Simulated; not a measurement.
A 120-atom cell of Al on the O site in corundum, charge 0, off equilibrium (a step of a relaxation). All values below come from PBE, PAW (plane waves to 420 eV). 2×2×2 Γ-centred k-points, spin-polarised from a moment of 1 μB. The relaxation began from the geometry relaxed at the charge before, with small random moves.

```
120
Lattice="9.618 0.000 0.000 -4.809 8.329 0.000 0.000 0.000 13.125" Properties=species:S:1:pos:R:3 pbc="T T T"
Al    -0.115    -0.015     2.018
Al     0.278     0.118     4.664
Al     0.025     0.009     8.505
Al    -0.002    -0.028    11.176
Al    -0.021     2.759     0.262
Al     0.256     2.979     4.036
Al     0.052     2.742     6.828
Al     0.009     2.773    10.693
Al     2.407     1.378     2.417
Al     2.518     1.400     6.388
Al     2.406     1.396     9.026
Al     2.392     1.376    12.869
Al    -1.504     1.544     4.019
O     -1.662     2.896     9.851
O     -0.727     1.489    11.983
O     -1.623     2.775     5.586
O      1.574    -0.006     3.305
O      0.740     1.271     9.848
O      0.894     1.510     5.676
O     -0.741     4.041    12.012
O      1.721     0.101     7.718
O      0.877     1.387     1.156
O      1.462     2.762    12.038
O      0.796     4.077     5.466
O      3.100     0.103     1.068
O      1.707     2.684     7.719
O      3.341    -0.003     9.847
O      1.839     2.935     3.260
O      3.920     1.411     7.674
O      3.134     2.648     1.065
Al    -2.391     4.126     1.948
Al    -2.430     4.218     4.628
Al    -2.396     4.172     8.504
Al    -2.407     4.170    11.176
Al    -2.443     6.921     0.246
Al    -2.366     6.922     4.128
Al    -2.373     6.955     6.826
Al    -2.408     6.935    10.688
Al     0.012     5.577     2.405
Al     0.018     5.558     6.314
Al     0.003     5.540     8.993
Al    -0.037     5.534    12.863
O     -3.130     5.479     3.285
O     -4.073     7.051     9.838
O     -3.154     5.659    12.018
O     -3.825     6.970     5.493
O     -0.917     4.277     3.280
O     -1.667     5.437     9.834
O     -1.646     5.673     5.487
O     -3.158     8.208    12.029
O     -0.721     4.266     7.648
O     -1.492     5.535     1.061
O     -0.952     6.931    12.012
O     -1.613     8.219     5.498
O      0.730     4.260     1.092
O     -0.714     6.822     7.660
O      0.935     4.163     9.852
O     -0.770     7.038     3.256
O      1.479     5.546     7.657
O      0.704     6.803     1.042
Al     4.724    -0.052     1.922
Al     4.820    -0.004     4.596
Al     4.812    -0.006     8.513
Al     4.780    -0.012    11.171
Al     4.788     2.773     0.219
Al     4.810     2.784     4.127
Al     4.819     2.841     6.817
Al     4.807     2.775    10.679
Al     7.094     1.174     2.086
Al     7.144     1.399     6.479
Al     7.224     1.391     9.062
Al     7.213     1.367    12.710
O      4.083     1.280     3.264
O      3.147     2.892     9.860
O      4.051     1.493    12.007
O      3.381     2.817     5.493
O      6.154    -0.145     3.196
O      5.543     1.263     9.845
O      5.561     1.502     5.463
O      4.070     4.042    12.021
O      6.487     0.096     7.669
O      5.655     1.325     1.001
O      6.261     2.765    11.981
O      5.543     4.099     5.520
O      7.920     0.039     0.892
O      6.441     2.660     7.726
O      8.149    -0.010     9.840
O      6.428     3.020     3.325
O      8.681     1.394     7.694
O      7.885     2.649     0.979
Al     2.431     4.168     1.917
Al     2.514     4.236     4.625
Al     2.417     4.175     8.526
Al     2.401     4.147    11.191
Al     2.372     6.869     0.173
Al     2.440     6.965     4.069
Al     2.388     6.919     6.817
Al     2.395     6.927    10.655
Al     4.848     5.539     2.418
Al     4.836     5.607     6.329
Al     4.816     5.553     9.001
Al     4.799     5.546    12.872
O      1.687     5.434     3.273
O      0.730     7.040     9.822
O      1.643     5.642    12.008
O      0.968     6.955     5.475
O      3.917     4.191     3.289
O      3.139     5.438     9.828
O      3.173     5.745     5.479
O      1.644     8.189    11.956
O      4.074     4.316     7.673
O      3.326     5.524     1.046
O      3.866     6.897    11.976
O      3.143     8.394     5.356
O      5.546     4.257     1.079
O      4.076     6.872     7.628
O      5.742     4.171     9.842
O      4.073     6.967     3.247
O      6.293     5.570     7.668
O      5.520     6.825     1.088
```

Which atoms (counted from 1) feel the largest forces, and how much energy is released by the end of this relaxation?


```
atom     Fx     Fy     Fz  size (eV/Å)
----  -----  -----  -----  -----------
Al13   0.38  -0.23   0.00         0.44
Al6   -0.18   0.20  -0.10         0.29
Al69  -0.09   0.20   0.11         0.25
Al2    0.17   0.08   0.08         0.20
```
Relaxation lowers the energy by 0.22 eV.
